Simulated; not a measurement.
F on the 1x1 (101) surface of tetragonal HfO2 (a metastable polymorph) (cut with top plane O), one in a 1x1 cell, energies for each (23.0 Å²). Energies are against ½ F2(g), without zero-point or thermal terms; each row is named by its start. No converged result for: 7 more starts.

Host crystal: tetragonal HfO2, with a band gap (PBE, scalar-relativistic without spin-orbit coupling).

Level of theory: PBE (plane waves to 420 eV, PAW).

Model: 18-atom slab plus F, 7.6 Å thick at the start under the adsorbate (thin: gaps and levels are the slab's own), 6x3x1 mesh, Fermi-Dirac 0.01 eV, dipole correction, 8 atoms held, the rest relaxed; each run with such symmetry as its start has; spin-polarised, no spin-orbit, no U, no dispersion correction.

A negative adsorption energy means that the adsorbate is more stable on the surface than in its reference. Starts that drift may end in the same place. Heights count from the host atoms within 0.3 Å of the top one. Moments of ungapped slabs depend on the mesh. The run from the Hf-O bridge ended in a higher-lying state, so its adsorption energy isn't that of the site's ground state.

```tsv
starting site	E_ads (eV)	height (Å)	nearest host atom (Å)	bonded to	change of the vacuum step (eV)	lateral drift (Å)	moment (μB)
bridge Hf-O (span 2.0 Å)	-1.15	1.32	Hf 1.94	Hf	(withheld)	1.1	1.0
bridge O-O (span 4.0 Å)	-1.64	(withheld)	Hf 1.93	Hf	1.49	0.6	1.0
```

Problem. Complete the blanks.

Solution. 
- bridge Hf-O (span 2.0 Å), change of the vacuum step (eV): 1.46
- bridge O-O (span 4.0 Å), height (Å): 1.33

Both starts end with F on Hf at nearly the same height and distance, so the energies don't rank two binding sites. The higher-lying state from the Hf-O bridge has a gap on the mesh of only 0.06 eV, against 0.61 eV for the other.
